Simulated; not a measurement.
```xyz
18
Lattice="2.7966 0.0000 0.0000 -1.3983 2.4219 0.0000 0.0000 0.0000 41.7073" Properties=species:S:1:pos:R:3 pbc="T T T"
Pt     0.0000     0.0000     0.0079
Pt     0.0000     3.2292     2.3358
Pt     0.0000     1.6146     4.6341
Pt     0.0000     0.0000     6.9325
Pt     0.0000     3.2292     9.2604
Pt     0.0000     0.0000    11.5854
Pt     0.0000     1.6146    13.9104
Pt     0.0000     0.0000    16.2382
Pt     0.0000     3.2292    18.5366
Pt     0.0000     1.6146    20.8350
Pt     0.0000     0.0000    23.1628
Pt     0.0000     1.6146    25.4878
Pt     0.0000     3.2292    27.8128
Pt     0.0000     1.6146    30.1406
Pt     0.0000     0.0000    32.4390
Pt     0.0000     3.2292    34.7374
Pt     0.0000     1.6146    37.0653
Pt     0.0000     3.2292    39.3903
```

Method: PBE (plane waves to 420 eV, PAW). Spin–orbit coupling is left out. Its k-point mesh 27×27×3, Fermi–Dirac width 0.1 eV.

Task: Which polytype is this, and how does it compare with the cubic form?

Result: Pt 18R (hccchc), stacking ACBACABACBABCBACBC, hexagonality 33 %, space group R-3m (a stacking that need not occur in nature); +20 meV/atom against 3C, layer spacing over a = 0.8285 (ideal 0.8165).
